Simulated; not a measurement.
Start from HgTe in the zinc blende structure (space group F-43m, No. 216).

```yaml
crystal:
  lattice:
    - [0.00000, 3.32533, 3.32533]
    - [3.32533, 0.00000, 3.32533]
    - [3.32533, 3.32533, 0.00000]
  atoms:
    - { symbol: Hg, position: [0.00000, 0.00000, 0.00000] }
    - { symbol: Te, position: [0.25000, 0.25000, 0.25000] }
```

Level of theory: DFT with PBE, PAW potentials and a 420 eV plane-wave cutoff, without spin-orbit coupling.

For the base:

Pressure: 0.0 GPa
Band gap: zero

It is then changed as follows: every lattice vector is stretched by 1.00 %, atoms relaxed at fixed cell.

Task: What does the calculation give for the energy relative to the base after the change?

Result: The energy goes up by 3.4 meV/atom.

Task: Predict the new pressure.

Result: The pressure goes from zero to -0.9 GPa.

Task: How does this affect the band gap?

Result: The band gap stays zero.

Spin-orbit coupling, missing from the scalar runs, can matter with Hg and Te. The cells carry an imposed strain or load. Stability against distortions was not tested. All final runs are without spin polarisation. The zero gap is a property of the material: zinc blende HgTe is a semimetal with inverted bands, whose highest filled and lowest empty levels touch at Γ by cubic symmetry, which a uniform stretch keeps.
